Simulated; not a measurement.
# Carrier properties of CdSe under load (space group F-43m)

Input:

```yaml
crystal:
  lattice:
    - [0.00000, 2.90358, 2.90358]
    - [2.90358, 0.00000, 2.90358]
    - [2.90358, 2.90358, 0.00000]
  atoms:
    - { symbol: Cd, position: [0.00000, 0.00000, 0.00000] }
    - { symbol: Se, position: [0.75000, 0.75000, 0.75000] }
```

The numbers are results of PBEsol with spin-orbit coupling, rigid bands (plane waves, PAW), not measurements. Condition of this run: hydrostatic pressure 10 GPa (the target of the relaxation). How the cell was made: cell and atoms relaxed with PBEsol, then loaded as said. The zinc-blende structure was kept: real CdSe turns to rock salt well below this pressure, so the cell is hypothetical here.

```json
{
  "band_gap": "0.62 eV",
  "electron conductivity mass (300 K, dilute)": "0.076 mₑ",
  "hole conductivity mass (300 K, dilute)": "0.61 mₑ",
  "effective density of states N_c (300 K)": "4.7e17 cm⁻³",
  "effective density of states N_v (300 K)": "2.2e19 cm⁻³",
  "density_of_states_mass_electrons": "0.070 mₑ",
  "density_of_states_mass_holes": "0.91 mₑ",
  "Seebeck coefficient, n-type 1e19 cm⁻³, 300 K": "-53 μV/K",
  "best n-type power factor at 300 K for τ = 10 fs (best axis; densities from 1e16 to 1e21 cm⁻³ tried, whether or not they can be reached)": "0.96 μW/(cm·K²) at 1e18 cm⁻³",
  "Seebeck coefficient, p-type 1e19 cm⁻³, 300 K": "284 μV/K"
}
```

Rigid bands; masses and Seebeck coefficients take one relaxation time τ for all states and one kind of carrier; polarons and phonon drag are left out.
